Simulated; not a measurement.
**PtSe2: isotropic strain +1.50 %**

Start from PtSe₂ in the CdI2 type structure (space group P-3m1, No. 164; a = 3.739 Å, c = 4.635 Å; layered; relaxed with 0.1 eV smearing).

Modification: an isotropic linear strain of +1.50 %, atoms relaxed at fixed cell.

Method: PBEsol-D3(BJ), no spin-orbit coupling. Γ-centred 18×18×13 mesh, Fermi–Dirac width 0.1 eV.

The space group is still P-3m1 (No. 164) and the shortest interatomic distance increases by 0.019 Å, from 2.500 Å to 2.519 Å. The energy increases by 11 meV/atom and the pressure (mean of the normal stresses, compression positive) goes from zero to -4.0 GPa. The band gap remains zero and the largest internal atomic displacement amounts to 0.036 Å.

Cost of the whole job for the changed cell (relaxation, final SCF and bands): about 70 core-seconds (a rough figure).

Stability against distortions was not tested. The final runs are not spin-polarised.
